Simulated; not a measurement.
The starting structures come from a database of crystals and need not be the phases stable at ambient conditions.

 Where the default PAW files enter, the runs use the earlier of the program's two default sets.

Inside the gap of an insulator the Bloch states are evanescent, with a wavenumber k + iκ along the transport direction.

Consider the following.

```xyz
3
Lattice="3.2780 0.0000 0.0000 0.0000 7.0563 0.0000 1.6390 0.0000 2.8388" Properties=species:S:1:pos:R:3 pbc="T T T"
W      0.0000     0.0000     0.0000
Se     1.6390     5.3702     0.9463
Se     1.6390     1.6861     0.9463
```

Space group of this cell: P-6m2. The cell was relaxed by PBE-D3(BJ); by r2SCAN its mean pressure is 1.2 GPa.

Transport runs along the normal of the first two printed cell vectors, the (100) plane of the conventional cell.

The gap is the functional's own. No spin-orbit coupling. Mid-gap values are interpolated on the energy grid.

Q: Compute, with r2SCAN run with an electronic-structure code, the band gap and the smallest decay constant κ at mid-gap.

A: Gap 1.47 eV on a 10×4×10 mesh; κ = 0.191 1/Å, at (0.300, 0.500) of the in-plane reciprocal vectors. At the zone centre, at the nearest computed energy, the slowest state has κ = 0.28 1/Å.
